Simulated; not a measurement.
## AlN: point defects

Take a 24-atom supercell of AlN in the wurtzite structure (space group P6_3mc, No. 186; a = 3.130 Å, c = 5.018 Å) at its relaxed geometry as the base.

One neutral defect a cell, atoms relaxed at fixed cell.

The values are results of PBE (PAW, no spin-orbit coupling), not measurements.

| change | gap of the supercell | largest displacement of a host atom from its site in the perfect cell | total moment of the cell | pressure |
|---|---|---|---|---|
| perfect supercell | 4.03 eV | – | – | 0.0 GPa |
| Sb on a N site | 1.29 eV | 0.75 Å | 0.0 μB | 19.1 GPa |
| H interstitial (started 1.84 Å from the nearest host atom) | 0.20 eV | 0.04 Å | 1.0 μB | 1.7 GPa |
| N interstitial (started 1.84 Å from the nearest host atom) | 0.21 eV | 0.11 Å | 3.0 μB | 6.6 GPa |
| Ga on a Al site, symmetric start | 3.84 eV | 0.06 Å | 0.0 μB | 1.6 GPa |
| Al vacancy | 0.06 eV | 0.22 Å | 3.0 μB | 3.0 GPa |

Other magnetic orders, which the real material may have, were not ruled out. The cell is small, so the values are those of an ordered compound at a high defect concentration; dilute-limit values will differ. Defects with a symmetric start kept the site's symmetry and may sit on a saddle; the others started slightly shaken. Spin-orbit coupling, missing from the scalar runs, can matter with Sb. Seeded moments were not kept for Sb on a N site and Ga on a Al site. Where the two band edges lie in opposite spin channels, the gap is a spin-flip gap.
